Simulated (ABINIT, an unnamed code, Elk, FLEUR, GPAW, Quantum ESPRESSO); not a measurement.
## One structure in several programs: MgSe (Fm-3m, 2 atoms in the cell)

Self-consistent single point, at a second geometry (lattice scaled by 0.98). First geometry:

```
MgSe
1.0
    0.00000     2.73000     2.73000
    2.73000     0.00000     2.73000
    2.73000     2.73000     0.00000
Mg Se
1 1
Direct
  0.00000   0.00000   0.00000
  0.50000   0.50000   0.50000
```

Shared settings, as the unnamed code writes them: kpoints.mp_grid.grid = 8 8 8; scf.occupations.method = fermi_dirac; scf.occupations.width = 0.01 eV. Potentials and cutoffs stand in the table.

| code | model | ΔF from the first geometry (meV/atom) | pressure (GPa) | gap on the mesh (eV) | cutoff |
|---|---|---|---|---|---|
| Quantum ESPRESSO | PBE, PseudoDojo standard norm-conserving (PBE) pseudopotentials | 29.6 | 6.36 | 1.908 | 90 Ry |
| Elk | PBE, all-electron FP-LAPW, Elk's shipped species files, APW+lo basis with extra local orbitals | 30.4 | – | 1.731 | rgkmax 8 |
| ABINIT | PBE, norm-conserving pseudopotentials (PseudoDojo nc-sr-05 PBE standard) | 29.6 | 6.38 | 1.908 | 1170 eV |
| FLEUR | PBE, all-electron FLAPW (FLEUR), scalar-relativistic valence | 33.0 | – | 2.121 | Kmax 4.3 1/bohr |
| GPAW | PBE, GPAW PAW datasets PBE (gpaw-data 1.0.1) | 28.8 | 6.28 | 1.914 | 800 eV |
| unnamed code | PBE, default PAW files | 29.0 | 6.31 | 1.917 | 420 eV |

A dash marks a value that a program does not give, or that is left out as unsure.

Gaps are read on the mesh.

The spread over the programs that give each value: ΔF from the first geometry within 4.2 meV/atom; pressure within 0.10 GPa; gap on the mesh within 0.390 eV.

Elk and FLEUR treat all electrons, but the usual bases taken here (sphere radii, linearisation, local orbitals, empty states) were not tested for convergence, so the values are no reference for the others. The unnamed code's pressure is given at a fixed set of plane waves, as the other plane-wave codes print theirs. In the gap, Elk (by 0.180) and FLEUR (by 0.210) lie more than 0.12 eV from the median of the plane-wave programs.

The starting cell has typed, rounded lattice constants, without a prior relaxation at this level. For this run, on top of that: lattice scaled by 0.98.

Left out of this page: CP2K and SIESTA (unsound by tests on forces, stress, charge or solver warnings).

Keys are those of the unnamed code.
